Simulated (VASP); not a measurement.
MgH2: energy against strain

MgH2 (rutile, P4_2/mnm, 10.155 Å³/atom and stress up to 0.11 GPa in the relaxed cell, c along z) under an equal strain ε along x and y, with z held. PBE in VASP (plane waves, PAW), 480 eV, 8×8×10 Γ-centred mesh, Gaussian smearing 0.05 eV; ions are relaxed, or left where forces stay under 0.02 eV/Å, within the symmetry of each cell.

Here s stands for strain and y for E less E0.

| strain (%) | E less E0 (meV/atom) |
|---|---|
| -3.00 | ? |
| -1.50 | 2.13 |
| -1.00 | 1.06 |
| -0.50 | 0.35 |
| 0.00 | 0.00 |
| 1.50 | 0.97 |

Fit y of the 5 rows that show it with a parabola. Least squares gives y = -0.009 - 0.3844·s + 0.6922·s². Residuals (row less fit): 0.005, -0.008, -0.006, 0.009, -0.002; standard error 0.010 (degrees of freedom: 2). Twice the quadratic coefficient over the volume, 2 × 0.6922 meV × 10⁴ × 0.1602 / 10.155 Å³, is the elastic constants 2(C11 + C12) = 218 ± 2 GPa (± standard error of the fit, which holds the terms cut off). The linear term is larger than the stress left in the relaxed cell accounts for: at a fixed cutoff the plane-wave basis changes with the cell (Pulay stress), which shifts the energy minimum towards larger cells.

**Question.** Estimate the missing y (s = -3.00); what did the run itself give?

**Answer.** y = -0.009 - 0.3844 × (-3.0) + 0.6922 × (-3.0)² = 7.374 meV/atom. The calculation gives 7.68 meV/atom, 0.306 meV/atom above the prediction (4.0 % of the range of y in the table). The row lies outside the fitted rows, so this is an extrapolation. From the scatter of the fitted rows alone, a prediction at this place has a standard error of 0.042 meV/atom, so the miss is 7.3 times that.

A polynomial of degree 3 through the 10 other runs of the series gives 7.67 there, so most of the miss is curvature that the fit leaves out. Rows are the converged runs of the series near zero and its far end, less any whose ions stayed unrelaxed beside relaxed ones; series whose fitted rows scatter by over a few per cent of the range, as at a crossing or softening among them, aren't shown in this form. Most that stay on the fit to the last digits aren't either.
